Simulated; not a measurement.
Reference: CdSe (P6_3mc), PBEsol, rigid bands (plane waves, PAW, scalar-relativistic); axes and stresses refer to this cell.

```xyz
4
Lattice="4.3018 0.0000 0.0000 -2.1509 3.7255 0.0000 0.0000 0.0000 7.0217" Properties=species:S:1:pos:R:3 pbc="T T T"
Cd     2.1509     1.2418     3.5115
Cd     0.0000     2.4836     7.0223
Se     2.1509     1.2418     6.1494
Se     0.0000     2.4836     2.6386
```

electron conductivity mass: 0.067 mₑ
hole mass along x: 0.99 mₑ
hole mass along z: 1.33 mₑ

Question: Change: spin-orbit coupling switched on. What happens to electron conductivity mass, hole mass along x, hole mass along z?

Answer: electron conductivity mass decreases to 0.063 mₑ; hole mass along x drops to 0.87 mₑ; hole mass along z falls to 1.15 mₑ.

Masses are for dilute carriers at 300 K, harmonic means over directions unless an axis is named. Spin-orbit coupling is left out unless a row names it.
